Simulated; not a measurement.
**A computed series for Mn4N: response to strain**

The parent structure is Mn₄N (space group Pm-3m, No. 221; a = 3.6855 Å; ferrimagnetic, with +2.98 μB on the corner Mn and −0.46 μB on each of the three face-centre Mn; a cell from a computed database, its experimental status unchecked). Axes: x, y, z lie along the cube axes.

Strains are applied to the cell and any free atomic positions relax; under biaxial strain the out-of-plane vector relaxes too.

Method: PBEsol/PAW, without spin-orbit coupling.

Notes on the quantities. energy relative to the base: free energy F.

```csv
case,shortest interatomic distance,energy relative to the base,space group,largest site moment
base,1.843 Å,0 meV/atom,Pm-3m (No. 221),3.0 μB
"biaxial strain −4.28 %, plane normal [001]",1.764 Å,+83 meV/atom,P4/mmm (No. 123),2.6 μB
isotropic strain −4.24 %,1.765 Å,+154 meV/atom,Pm-3m (No. 221),2.3 μB
uniaxial strain ε_xx = −0.24 %,1.838 Å,+0.1 meV/atom,P4/mmm (No. 123),3.0 μB
tensor shear ε_xz = +3.99 %,1.843 Å,+28 meV/atom,Cmmm (No. 65),2.9 μB
```

The magnetic state is the one reached from the starting moments; the real material's order can differ, and small cells can't hold many antiferromagnetic ones. Without a gap, meshes like the base's 13×13×13 leave anisotropic stresses uncertain by several tenths of a GPa, and small strain energies with them. Stability against distortions was not tested. Seeded moments were not kept for biaxial strain −4.28 %, plane normal [001] and the base.
